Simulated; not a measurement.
```
CELL_PARAMETERS angstrom
      4.02460     0.00000     0.00000
      0.00000     4.02460     0.00000
      0.00000     0.00000    36.08355
ATOMIC_POSITIONS crystal
  Sr 0.00000 0.00000 0.01840
  O  0.50000 0.50000 0.00580
  Zr 0.50000 0.50000 0.07341
  O  0.50000 0.00000 0.06375
  O  0.00000 0.50000 0.06375
  Sr 0.00000 0.00000 0.14019
  O  0.50000 0.50000 0.12888
  Zr 0.50000 0.50000 0.19606
  O  0.50000 0.00000 0.18614
  O  0.00000 0.50000 0.18614
  Sr 0.00000 0.00000 0.26279
  O  0.50000 0.50000 0.25150
  Zr 0.50000 0.50000 0.31867
  O  0.50000 0.00000 0.30874
  O  0.00000 0.50000 0.30874
  Sr 0.00000 0.00000 0.38548
  O  0.50000 0.50000 0.37410
  Zr 0.50000 0.50000 0.44120
  O  0.50000 0.00000 0.43128
  O  0.00000 0.50000 0.43128
  La 0.00000 0.00000 0.51599
  O  0.50000 0.50000 0.49685
  Sc 0.50000 0.50000 0.56881
  O  0.50000 0.00000 0.55393
  O  0.00000 0.50000 0.55393
  La 0.00000 0.00000 0.64379
  O  0.50000 0.50000 0.62307
  Sc 0.50000 0.50000 0.69644
  O  0.50000 0.00000 0.68164
  O  0.00000 0.50000 0.68164
  La 0.00000 0.00000 0.77133
  O  0.50000 0.50000 0.75069
  Sc 0.50000 0.50000 0.82400
  O  0.50000 0.00000 0.80919
  O  0.00000 0.50000 0.80919
  La 0.00000 0.00000 0.89894
  O  0.50000 0.50000 0.87825
  Sc 0.50000 0.50000 0.95183
  O  0.50000 0.00000 0.93693
  O  0.00000 0.50000 0.93693
```

Calculation: PBE (plane waves to 420 eV, PAW). Scalar-relativistic, without spin–orbit coupling. Its k-point mesh 9×9×1, Fermi–Dirac width 0.05 eV.

Task: This cell holds two materials in layers. Name them, and give its main results.

Result: A (001) superlattice of 4 unit cells of SrZrO3 and 4 of LaScO3 (both in the cubic perovskite type), in-plane lattice that of KTaO3; the cell holds Sr4O24Zr4La4Sc4 (SrZrO3 and LaScO3 held in this type, which need not be the stable form; untilted, as the cell's symmetry holds it, where a distortion can lie lower; ending in P4mm with a mean c/a of 1.12, so no longer cubic: in every plane the cations sit off the oxygens towards the same side, a polar distortion, and both layers are stretched along the normal well past the bulk strains below).
- strain of bulk SrZrO3 held on this lattice, in plane and along the normal: -3.53 %, then +1.87 %
- strain of bulk LaScO3 held on this lattice, in plane and along the normal: -1.13 %, then +0.55 %
- band offsets: not given, since the middle of a layer isn't like its bulk (the averaged potential bends, or planes rumple or pair)
